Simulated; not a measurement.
This concerns the energy of the reaction as written. Reaction: 2 cell B + 1/2 H2 (gas) → cell A. The sign is products less reactants.

Cell A: a slab of TiC (rock salt, Fm-3m) cut along (100), 21 atoms, square cell of 4.33 Å (18.8 Å²), symmetry P4mm within 0.02 Å, 9.9 Å thick under 16 Å of vacuum, in-plane vectors held at the crystal's; planes from bottom to top: Ti2C2 × 5 | H, its two faces unlike (dipole correction applied); added, foreign or displaced atoms, above the top plane: H bound to 1 C at 1.13 Å; spin state with PBE: no moments, k-point mesh 7×7×1.
```
CELL_PARAMETERS angstrom
      4.33242     0.00000     0.00000
      0.00000     4.33242     0.00000
      0.00000     0.00000    25.73545
ATOMIC_POSITIONS crystal
  C  0.00000 0.50000 0.30907
  Ti 0.00000 0.00000 0.31407
  Ti 0.50000 0.50000 0.31407
  C  0.50000 0.00000 0.30934
  Ti 0.00000 0.50000 0.39579
  C  0.00000 0.00000 0.39465
  Ti 0.50000 0.00000 0.39570
  C  0.50000 0.50000 0.39465
  C  0.00000 0.50000 0.47919
  Ti 0.00000 0.00000 0.47868
  Ti 0.50000 0.50000 0.47868
  C  0.50000 0.00000 0.47898
  Ti 0.00000 0.50000 0.56142
  C  0.00000 0.00000 0.56424
  Ti 0.50000 0.00000 0.56178
  C  0.50000 0.50000 0.56424
  C  0.00000 0.50000 0.65021
  Ti 0.00000 0.00000 0.64285
  Ti 0.50000 0.50000 0.64285
  C  0.50000 0.00000 0.64870
  H  0.00000 0.50000 0.69396
```

Cell B: a slab of TiC (rock salt, Fm-3m) cut along (100), 10 atoms, square cell of 3.06 Å (9.4 Å²), symmetry P4/mmm within 0.02 Å, 8.7 Å thick under 16 Å of vacuum, in-plane vectors held at the crystal's; planes from bottom to top: TiC × 5; all atoms within 0.5 Å of the crystal's sites, in a cell too small to show a reconstruction; spin state with PBE: run without spin, k-point mesh 10×10×1.
```xyz
10
Lattice="3.0635 0.0000 0.0000 0.0000 3.0635 0.0000 0.0000 0.0000 24.6648" Properties=species:S:1:pos:R:3 pbc="T T T"
Ti     0.0000     0.0000     8.0761
C      1.5317     1.5317     7.9618
C      0.0000     0.0000    10.1566
Ti     1.5317     1.5317    10.1849
Ti     0.0000     0.0000    12.3324
C      1.5317     1.5317    12.3324
C      0.0000     0.0000    14.5083
Ti     1.5317     1.5317    14.4799
Ti     0.0000     0.0000    16.5887
C      1.5317     1.5317    16.7031
```

Reference: an isolated H2 molecule (singlet) in a box of 11 × 11 × 13 Å.

All numbers come from an electronic-structure code, plane waves with PAW, its PAW set soft_1, cutoff 420 eV, 500 eV for r2SCAN. The structures are at rest with PBE, within the held lattices; other levels are single points on them. Neutral cells; Fermi-Dirac smearing of at most 0.05 eV in the solids, energies taken to zero width. The lattices are those relaxed with PBE, so at other levels the solids can be strained, which adds to the spread. Larger cells are relaxed from a start prepared with the learned potential CHGNet till forces fall under 0.03 eV/Å, which some starts already meet. A dispersion term (D3(BJ), or D4 for r2SCAN) was computed beside these levels and is taken off wherever the name lacks it. Nuclei at rest; no vibrational terms. The structures are the rest points that the relaxations reached, not proven lowest. No correction for cell size. Cell A has symmetry P4mm within 0.02 Å and got no random move, so less symmetric positions, which may lie lower, weren't tried.

Problem. Predict the value from r2SCAN.

Solution. -0.37 eV, for 2 cell B + 1/2 H2 (gas) → cell A.

Problem. How does the value move with the functional?

Solution. 
```csv
Method,value (eV),less r2SCAN
PBE,-0.35,0.02
```

The levels shown span only 0.02 eV, too little to tell them apart.
